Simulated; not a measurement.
fluorite-type CoSi2 (1 1 1) on hexagonal La2O3 (0 0 1) (film strained to the substrate, started from cuts of the bulks and a machine-learned relaxation; slabs O7La4 and Co3Si6, which can lie off the formulas)

A periodic stack without vacuum, fluorite-type CoSi2 (1 1 1) on hexagonal La2O3 (0 0 1) (film strained to the substrate, started from cuts of the bulks and a machine-learned relaxation; slabs O7La4 and Co3Si6, which can lie off the formulas): substrate slab O7La4, film Co3Si6, surface cells [[0, -1], [1, 0]] and [[1, 0], [0, 1]], film strained by +4.0 and +4.0 %, outermost planes O/O and Si/Si as cut, which need not be the usual terminations and can put a slab off its formula.

The start was prepared with a machine-learned potential, and the result is one local minimum, with the in-plane cell held and forces under 0.04 eV/Å; the film can end far from its bulk form.

Method: PBE (plane waves to 420 eV, PAW). Scalar-relativistic, without spin–orbit coupling; the runs are not spin-polarised; PBE gaps are too small against experiment. Its k-point mesh 9×9×1, Fermi–Dirac width 0.05 eV.

```
Property                                                                                    Value
--------------------------------------------------------------------------------  ---------------
interface area                                                                            13.5 Å²
period                                                                                    22.40 Å
heights between the nearest atoms of the two slabs at the two interfaces          1.67 and 1.67 Å
La–Si contacts across the interfaces within 1.22 times the sum of covalent radii   6, mean 3.78 Å
O–Si contacts across the interfaces within 1.22 times the sum of covalent radii    2, mean 1.67 Å
```

```
CELL_PARAMETERS angstrom
      3.94010     0.00007     0.17957
      1.97024     3.41272     0.06893
      0.94261     1.27854    22.45555
ATOMIC_POSITIONS crystal
  O  0.18351 0.09494 0.03293
  La 0.49677 0.40826 0.09320
  La 0.78394 0.69492 0.23280
  O  0.09413 0.00581 0.30120
  O  0.46034 0.37184 0.20278
  O  0.82018 0.73126 0.12361
  La 0.40425 0.31701 0.36960
  La 0.69141 0.60341 0.50920
  O  0.00463 0.91662 0.56948
  O  0.36801 0.28045 0.47880
  O  0.72788 0.63992 0.39962
  Co 0.30390 0.21509 0.67250
  Co 0.59390 0.50561 0.80120
  Co 0.88417 0.79613 0.92991
  Si 0.98003 0.89143 0.64382
  Si 0.62944 0.54035 0.69626
  Si 0.26998 0.18197 0.77256
  Si 0.91786 0.82925 0.82984
  Si 0.55861 0.47087 0.90614
  Si 0.20805 0.11982 0.95858
```
